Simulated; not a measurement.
Element substitutions in PbS

Consider PbS in the rock salt structure (space group Fm-3m, No. 225; a = 5.903 Å).

Each row replaces one element on all its sites; cell and atoms are relaxed.

All numbers come from plane-wave PAW DFT at the PBEsol level (unnamed code 420 eV), no spin-orbit coupling.

| case | band gap | density |
|---|---|---|
| base | 0.19 eV | 7.73 g/cm³ |
| Pb → Pt | zero | 12.24 g/cm³ |
| S → Te | 0.65 eV | 8.32 g/cm³ |
| Pb → Hg | zero | 9.54 g/cm³ |

With Pb and Te present, leaving out spin-orbit coupling can change the band edges. Stability against distortions was not tested. As relaxed here, PtS is a hypothetical phase, not in the database extracts checked. For HgS in this form, whether it has been made was not checked. All final runs are without spin polarisation. This is not the structure that HgS has at room temperature and ambient pressure. A zero or small gap of PbS can be the functional's error rather than a property of the material.
